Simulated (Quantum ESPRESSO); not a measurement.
# A self-consistent single point of CsBS2 (Immm, 8 atoms in the cell) with Quantum ESPRESSO

Method: PBEsol, GBRV 1.5 ultrasoft (PBESOL) pseudopotentials (plane waves; Quantum ESPRESSO 7.5).

Input:

```fortran
&control
 calculation = 'scf',
 prefix = 'CsBS2',
 outdir = './tmp',
 pseudo_dir = './',
 tprnfor = .true.,
 tstress = .true.,
/
&system
 ibrav = 11,
 A = 4.6102320000,
 B = 6.2571740000,
 C = 18.0443880000,
 nat = 8,
 ntyp = 3,
 ecutwfc = 40,
 ecutrho = 200,
 occupations = 'smearing',
 smearing = 'fd',
 degauss = 0.00147,
/
&electrons
 conv_thr = 1.0d-8,
 mixing_beta = 0.5,
/
ATOMIC_SPECIES
Cs   132.9055  cs_pbesol_v1.uspp.F.UPF
B     10.8100  b_pbesol_v1.4.uspp.F.UPF
S     32.0600  s_pbesol_v1.4.uspp.F.UPF
ATOMIC_POSITIONS crystal
Cs   -0.1410700000    0.5000000000    0.3589300000
Cs    0.1410700000   -0.5000000000    0.6410700000
B     0.4324800000   -0.5000000000    0.9324800000
B    -0.4324800000    0.5000000000    0.0675200000
S     0.3353400000   -0.5000000000    0.8353400000
S    -0.3353400000    0.5000000000    0.1646600000
S     0.5000000000   -0.2700900000    0.7700900000
S    -0.5000000000    0.2700900000    0.2299100000
K_POINTS automatic
4 4 4  0 0 0
```

The program printed (abridged):

```
     G-vector sticks info
     --------------------
     sticks:   dense  smooth     PW     G-vecs:    dense   smooth      PW
     Sum        2503    2001    595                83925    60099    9661

     bravais-lattice index     =           11
     lattice parameter (alat)  =       8.7121  a.u.
     unit-cell volume          =    1756.3448 (a.u.)^3
     number of atoms/cell      =            8
     number of atomic types    =            3
     number of electrons       =        48.00
     number of Kohn-Sham states=           29
     kinetic-energy cutoff     =      40.0000  Ry
     charge density cutoff     =     200.0000  Ry
     scf convergence threshold =      1.0E-08
     mixing beta               =       0.5000
     number of iterations used =            8  plain     mixing
     Exchange-correlation= SLA  PW   PSX  PSC
                           (   1   4  10   8   0   0   0)

     crystal axes: (cart. coord. in units of alat)
               a(1) = (   0.500000   0.678618   1.956993 )
               a(2) = (  -0.500000   0.678618   1.956993 )
               a(3) = (  -0.500000  -0.678618   1.956993 )

     reciprocal axes: (cart. coord. in units 2 pi/alat)
               b(1) = (  1.000000  0.000000  0.255494 )
               b(2) = ( -1.000000  0.736791  0.000000 )
               b(3) = (  0.000000 -0.736791  0.255494 )

     ./cs_pbesol_v1.uspp.F.UPF
     Pseudo is Ultrasoft + core correction, Zval =  9.0
     Using radial grid of  905 points,  6 beta functions with:
     Q(r) pseudized with  6 coefficients,  rinner =    1.500   1.500   1.500
                                                       1.500   1.500

     ./b_pbesol_v1.4.uspp.F.UPF
     Pseudo is Ultrasoft + core correction, Zval =  3.0
     Using radial grid of  781 points,  4 beta functions with:
     Q(r) pseudized with  8 coefficients,  rinner =    1.100   1.100   1.100

     ./s_pbesol_v1.4.uspp.F.UPF
     Pseudo is Ultrasoft + core correction, Zval =  6.0
     Using radial grid of  907 points,  6 beta functions with:
     Q(r) pseudized with  8 coefficients,  rinner =    1.300   1.300   1.300
                                                       1.300   1.300

     atomic species   valence    mass     pseudopotential
     Cs                9.00   132.90550     Cs( 1.00)
     B                 3.00    10.81000     B ( 1.00)
     S                 6.00    32.06000     S ( 1.00)

      8 Sym. Ops., with inversion, found

   Cartesian axes

     site n.     atom                  positions (alat units)
         1        Cs     tau(   1) = (  -0.5000000  -0.0000000   1.4048473  )
         2        Cs     tau(   2) = (   0.0000000  -0.6786181   0.5521461  )
         3        B      tau(   3) = (   0.0000000  -0.6786181   1.6927211  )
         4        B      tau(   4) = (  -0.5000000   0.0000000   0.2642724  )
         5        S      tau(   5) = (   0.0000000  -0.6786181   1.3125164  )
         6        S      tau(   6) = (  -0.5000000  -0.0000000   0.6444771  )
         7        S      tau(   7) = (  -0.0000000  -0.3665759   1.9569935  )
         8        S      tau(   8) = (  -0.5000000  -0.3120422   0.0000000  )

     number of k points=    18  Fermi-Dirac smearing, width (Ry)=  0.0015
                       cart. coord. in units 2pi/alat
        k(    1) = (   0.0000000   0.0000000   0.0000000), wk =   0.0312500
        k(    2) = (   0.0000000  -0.1841979   0.0638735), wk =   0.1250000
        k(    3) = (   0.0000000   0.3683957  -0.1277470), wk =   0.0625000
   [... 15 lines left out ...]

     Dense  grid:    83925 G-vectors     FFT dimensions: (  90,  90,  90)

     Smooth grid:    60099 G-vectors     FFT dimensions: (  75,  75,  75)

     Initial potential from superposition of free atoms

     starting charge      47.9238, renormalised to      48.0000

     Self-consistent Calculation

     iteration #  1     ecut=    40.00 Ry     beta= 0.50
     Davidson diagonalization with overlap
     ethr =  1.00E-02,  avg # of iterations =  3.0

     Threshold (ethr) on eigenvalues was too large:
     Diagonalizing with lowered threshold

     Davidson diagonalization with overlap
     ethr =  7.45E-04,  avg # of iterations =  1.9

     total energy              =    -234.95564405 Ry
     estimated scf accuracy    <       0.38272876 Ry

     iteration #  2     ecut=    40.00 Ry     beta= 0.50
     Davidson diagonalization with overlap
     ethr =  7.97E-04,  avg # of iterations =  2.7

     total energy              =    -235.02490457 Ry
     estimated scf accuracy    <       0.03478857 Ry

     iteration #  3     ecut=    40.00 Ry     beta= 0.50
     Davidson diagonalization with overlap
     ethr =  7.25E-05,  avg # of iterations =  8.4

     total energy              =    -235.02955649 Ry
     estimated scf accuracy    <       0.00585355 Ry

   [... 5 blocks of this kind left out ...]

     iteration #  9     ecut=    40.00 Ry     beta= 0.50
     Davidson diagonalization with overlap
     ethr =  5.01E-10,  avg # of iterations =  4.4

     total energy              =    -235.03079674 Ry
     estimated scf accuracy    <       0.00000003 Ry

     iteration # 10     ecut=    40.00 Ry     beta= 0.50
     Davidson diagonalization with overlap
     ethr =  6.31E-11,  avg # of iterations =  4.3

     End of self-consistent calculation

          k = 0.0000 0.0000 0.0000 (  7537 PWs)   bands (ev):

   -18.4067 -18.3984 -11.7153  -9.3265  -9.3092  -9.0117  -5.3442  -5.2195
    -5.1723  -5.1173  -5.0970  -5.0963  -3.3724  -3.2637  -1.6838  -1.1255
    -0.5815   0.3330   1.0258   1.4090   1.8083   2.1512   2.2018   2.3045
     5.2990   5.7671   5.8711   6.5225   6.5536

          k = 0.0000-0.1842 0.0639 (  7510 PWs)   bands (ev):

   -18.4054 -18.3990 -11.6830  -9.4427  -9.3239  -9.0010  -5.3069  -5.1993
    -5.1599  -5.1064  -5.0986  -5.0876  -3.3484  -2.8583  -1.7869  -1.1210
    -0.5631   0.3134   0.5507   1.3772   1.6542   1.8152   2.1696   2.1887
     5.6855   5.8478   6.4306   6.7677   6.7722

   [... 16 blocks of this kind left out ...]

     the Fermi energy is     3.3321 ev

!    total energy              =    -235.03079675 Ry
     estimated scf accuracy    <          1.4E-09 Ry
     smearing contrib. (-TS)   =       0.00000000 Ry
     internal energy E=F+TS    =    -235.03079675 Ry

     The total energy is F=E-TS. E is the sum of the following terms:
     one-electron contribution =     -44.34723006 Ry
     hartree contribution      =      38.85087876 Ry
     xc contribution           =     -99.25322250 Ry
     ewald contribution        =    -130.28122295 Ry

     convergence has been achieved in  10 iterations

     Forces acting on atoms (cartesian axes, Ry/au):

     atom    1 type  1   force =     0.00000000   -0.00000000    0.00005272
     atom    2 type  1   force =     0.00000000   -0.00000000   -0.00005272
     atom    3 type  2   force =     0.00000000    0.00000000    0.00250235
     atom    4 type  2   force =     0.00000000   -0.00000000   -0.00250235
     atom    5 type  3   force =     0.00000000   -0.00000000    0.01611907
     atom    6 type  3   force =     0.00000000    0.00000000   -0.01611907
     atom    7 type  3   force =     0.00000000   -0.01522321    0.00000000
     atom    8 type  3   force =     0.00000000    0.01522321    0.00000000

     Total force =     0.031554     Total SCF correction =     0.000053

          total   stress  (Ry/bohr**3)                   (kbar)     P=      -15.63
  -0.00002708  -0.00000000   0.00000000           -3.98       -0.00        0.00
  -0.00000000  -0.00012742   0.00000000           -0.00      -18.74        0.00
   0.00000000   0.00000000  -0.00016422            0.00        0.00      -24.16

   JOB DONE.
```

The run converged in 10 iterations.

The starting cell comes from a database of computed structures (which also holds hypothetical and non-ambient phases and stackings), without a prior relaxation at this level. Its lattice was rescaled by a random factor within 2.5 % of one.

Cost on one core of a shared machine: roughly 5 min.
